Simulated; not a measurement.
MgO (I4/mmm), PBEsol, rigid bands: Condition of this run: biaxial stress xx = yy = -2 GPa (compression positive) (the target of the relaxation). band gap 4.53 eV, N_c = 5.11e18 cm⁻³ and N_v = 2.43e20 cm⁻³ at 300 K, conductivity masses along y (a = (0.00, 2.12, 2.10) Å; b = (2.12, 0.00, 2.10) Å; c = (2.12, 2.12, 0.00) Å) of 0.346 mₑ (electrons) and 2.31 mₑ (holes). Take k_BT = 0.02585 eV.

A film of it is 5 nm thick, with its normal along the direction named. Estimate the confinement energies in an infinite well.

ħ²π²/(2m t²) = 0.376 eV·nm²/(m/mₑ × t²) gives 43.5 meV for electrons and 6.51 meV for holes, so the gap would widen to about 4.58 eV. Finite barriers and nonparabolic bands lower this, and with several valleys or bands the heaviest mass along the normal sets the lowest level, not this average.

Find the intrinsic carrier density and the intrinsic Fermi level.

n_i = √(N_c N_v) exp(−E_g/2k_BT) = 3.52e19 × exp(−87.61) = 3.1e-19 cm⁻³. The level lies (k_BT/2) ln(N_v/N_c) = 50 meV from mid-gap (positive towards the conduction band). Each 0.1 eV added to the gap lowers n_i by a factor of 6.9.

What thermal injection velocity √(2k_BT/πm) limits a ballistic channel along the direction named?

9.15e6 cm/s for electrons and 3.54e6 cm/s for holes, a ratio of √(m_h/m_e) = 2.58, for dilute carriers.

Rigid, parabolic bands with the computed gap; masses take one relaxation time for all states. Spin-orbit coupling is left out.
